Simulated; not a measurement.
**A computed series for CaSe: response to strain**

The reference is CaSe in the rock salt structure (space group Fm-3m, No. 225; a = 5.9579 Å). Axes: x, y, z lie along the cube axes.

Strains are applied to the cell and any free atomic positions relax; under biaxial strain the out-of-plane vector relaxes too.

Method: PBE (plane waves to 420 eV, PAW, scalar-relativistic without spin-orbit coupling).

```csv
"biaxial strain, plane normal [001], relaxed out of plane (%)",band gap (eV)
-3,1.95
-2.5,1.98
-2,2.00
-1.5,?
-1,2.04
-0.5,2.06
0,2.08
```

**Question.** Fit E_g = E₀ + Dε (ε in %) to the rows shown and predict the withheld row.

**Answer.** Least squares on the printed values gives E₀ = 2.08 eV, D = 42.1 meV per % of strain (largest residual 0.01 eV); this predicts 2.02 eV, and the run gives 2.02 eV, in agreement.

Semilocal Kohn–Sham gaps tend to fall short of experiment. Stability against distortions was not tested.

The program is a first-principles code.
